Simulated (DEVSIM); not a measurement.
System: isotype n-n heterojunction Al0.3Ga0.7N/GaN, at 300 K.

```
layer (left to right)     material  thickness (μm)  Nd (cm⁻³)  τn (s)  τp (s)
---------------------  -----------  --------------  ---------  ------  ------
1                      Al0.3Ga0.7N           0.210     2.7e16  1.8e-9  5.4e-8
2                              GaN           0.180     3.4e16  1.8e-9  1.8e-9
```

Left contact: ohmic. Right contact: ohmic. Voltage is applied to the left contact. Recombination: SRH at mid-gap, radiative. Mobility is μmin + (μ − μmin)/(1 + (N/Nref)^α).

Constants are typed, rounded textbook-type inputs, not results; the design itself was drawn at random and stands for no fabricated device. Values at 300 K.

| parameter | Al0.3Ga0.7N | GaN |
|---|---|---|
| gap (eV) | 4.021 | 3.43 |
| affinity (eV) | 3.686 | 4.1 |
| permittivity | 9.32 | 9.5 |
| Nc (cm⁻³) | 2.3e18 | 2.3e18 |
| Nv (cm⁻³) | 4.6e19 | 4.6e19 |
| μn (cm²/Vs) | 444 | 1200 |
| μp (cm²/Vs) | 30 | 100 |
| μn,min | 55 | 55 |
| μp,min | 3 | 3 |
| Nref,n | 2e17 | 2e17 |
| Nref,p | 3e17 | 3e17 |
| αn | 1 | 1 |
| αp | 2 | 2 |
| B (cm³/s) | 1e-11 | 1e-11 |

Model (solved in DEVSIM): 1D drift-diffusion, Boltzmann statistics, complete ionisation; no tunnelling, impact ionisation, image-force lowering or self-heating. Band offsets follow the typed affinities; no thermionic-emission limit at abrupt steps, no polarisation charge.

Problem. Tabulate band edges, carrier densities and field at 1.15 V on the left contact.

Solution. Energies count from the Fermi level of the right contact; mesh points crowd at the junctions.

```
x (μm)    Ec (eV)  Ev (eV)  n (cm⁻³)  p (cm⁻³)  field (V/cm)
--------  -------  -------  --------  --------  ------------
0.000      -1.035   -5.056    2.7e16     < 1e2         20000
0.003650   -1.028   -5.049    2.0e16     < 1e2         20000
0.009373   -1.016   -5.037    1.3e16     < 1e2         22000
0.01981    -0.991   -5.012    5.0e15     < 1e2         25000
0.04503    -0.912   -4.933    2.4e14     < 1e2         38000
0.07800    -0.760   -4.781    1.1e12     < 1e2         55000
0.1279     -0.420   -4.441    2.9e11     < 1e2         81000
0.1718     -0.014   -4.035    2.2e11     < 1e2        100000
0.1900      0.184   -3.837    2.0e11     < 1e2        110000
0.1999      0.300   -3.721    2.0e11     < 1e2        120000
0.2063      0.377   -3.644    1.9e11     < 1e2        120000
0.2106      0.016   -3.414    1.3e18     < 1e2        100000
0.2143      0.043   -3.386    4.3e17     < 1e2         55000
0.2211      0.069   -3.361    1.6e17     < 1e2         27000
0.2373      0.094   -3.336    6.1e16     < 1e2          8400
0.2606      0.105   -3.325    4.0e16     < 1e2          2300
0.2968      0.108   -3.322    3.5e16     < 1e2           350
0.3375      0.109   -3.321    3.4e16     < 1e2            46
0.3663      0.109   -3.321    3.4e16     < 1e2            12
0.3777      0.109   -3.321    3.4e16     < 1e2           ≈ 0
0.3850      0.109   -3.321    3.4e16     < 1e2           ≈ 0
0.3900      0.109   -3.321    3.4e16     < 1e2           ≈ 0
```
